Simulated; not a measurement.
InAs: energy against volume

InAs (zinc blende, F-43m, 28.195 Å³/atom at rest, cube axes along x, y and z) under an equal strain ε along all three axes. PBEsol in a plane-wave DFT program (PAW, default set), 420 eV, 9×9×9 Γ-centred mesh, Fermi-Dirac smearing 0.05 eV; ions are relaxed within the symmetry of each cell.

Here V stands for volume and E for E less E0.

| volume (Å³/atom) | E less E0 (meV/atom) | pressure (GPa) |
|---|---|---|
| 25.733 | ? | ? |
| 26.537 | 19.04 | 3.90 |
| 26.946 | 10.51 | 2.81 |
| 27.358 | 4.59 | 1.81 |
| 27.775 | 1.12 | 0.87 |
| 28.195 | 0.00 | 0.00 |
| 28.620 | 1.09 | -0.80 |
| 29.050 | 4.26 | -1.55 |
| 29.483 | 9.40 | -2.24 |
| 29.921 | 16.40 | -2.87 |

Problem. Using the third-order Birch-Murnaghan form, a cubic in V^(-2/3), estimate the missing E at V = 25.733 from the other rows, showing the fit.

Solution. With u = V^(-2/3) - 0.1080, the rows have u = 0.0043998, 0.0032595, 0.0021397, 0.0010345, -0.0000510, -0.0011223, -0.0021796, -0.0032183, -0.0042434. Least squares gives E = 0.008 + 98.8·u + 947123·u² + 3136716·u³. Residuals (row less fit): -0.004, 0.009, 0.004, -0.007, -0.005, 0.004, 0.000, 0.005, -0.003; standard error 0.007 (degrees of freedom: 5). Its minimum lies at u = -0.0000522, so V0 = (0.1079478)^(-3/2) = 28.20. There d²E/du² = 1893000, so B0 = (4/9) × 28.20^(-7/3) × 1893000 × 0.160218 = 55.7 GPa (the last factor turns the table's units into GPa). At the withheld row, u = 0.0067290, so E = 0.008 + 98.8 × 0.0067290 + 947123 × 0.0067290² + 3136716 × 0.0067290³ = 44.514 meV/atom. The calculation gives 44.46 meV/atom, 0.054 meV/atom below the prediction (0.1 % of the range of E in the table). The row lies outside the fitted rows, so this is an extrapolation. From the scatter of the fitted rows alone, a prediction at this place has a standard error of 0.034 meV/atom, so the miss is 1.6 times that.

This level leaves no gap over 0.05 eV at strain -2.00, -1.50, -1.00, -0.50, 0.00, 0.50, 1.00, 1.50, 2.00 %, where the mesh may be coarse. Other structures, which can take over under pressure, weren't tried. Rows are the converged runs of the series near zero and its far end; series whose fitted rows scatter by over a few per cent of the range, as at a crossing or softening among them, aren't shown in this form.
